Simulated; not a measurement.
```xyz
12
Lattice="15.0000 0.0000 0.0000 0.0000 15.5000 0.0000 0.0000 0.0000 5.6382" Properties=species:S:1:pos:R:3 pbc="T T T"
In     5.8711     6.8095     0.0184
N      5.6303     6.6706     2.1016
In     5.8711     8.6905     2.8375
N      5.6303     8.8294     4.9207
In     7.5000     5.8691     2.8375
N      7.5000     5.5911     4.9207
In     7.5000     9.6309     0.0184
N      7.5000     9.9089     2.1016
In     9.1289     6.8095     0.0184
N      9.3697     6.6706     2.1016
In     9.1289     8.6905     2.8375
N      9.3697     8.8294     4.9207
```

Levels: PBE (plane waves to 420 eV, PAW); PBE with spin-orbit coupling; r2SCAN (plane waves to 500 eV, PAW); HSE06 run with an electronic-structure code. Unmarked values and the geometry are of the first. Mesh 1×1×6. No spin polarisation, so a magnetic state wasn't tested. One-dimensional cell, images about 11 Å apart. An idealised model, cut from the bulk lattice. It keeps the symmetry and period of its start, so it need not be a minimum against all distortions. Values not marked SOC lack spin–orbit coupling. On relaxing, bonds broke or formed, so the name tells the start alone. HSE06 ran on a 1×1×4 mesh and at PBE's edge points. Buckling under compression is shut out by symmetry and the short period.

Give the properties of this body.


```
Quantity                                                                  Value
---------------------------------------------------------  --------------------
largest distance between nuclei across the axis                          4.32 Å
PBE gap                                                    0.71 eV, direct at Γ
electron mass along the axis (PBE)                                      0.20 mₑ
valence and conduction edges under the vacuum level (PBE)      5.38 and 4.68 eV
PBE+SOC gap at this geometry                                            0.70 eV
r2SCAN gap at this geometry                                             0.93 eV
HSE06 gap at this geometry                                              1.56 eV
axial stiffness dF/dε                                                     23 nN
```
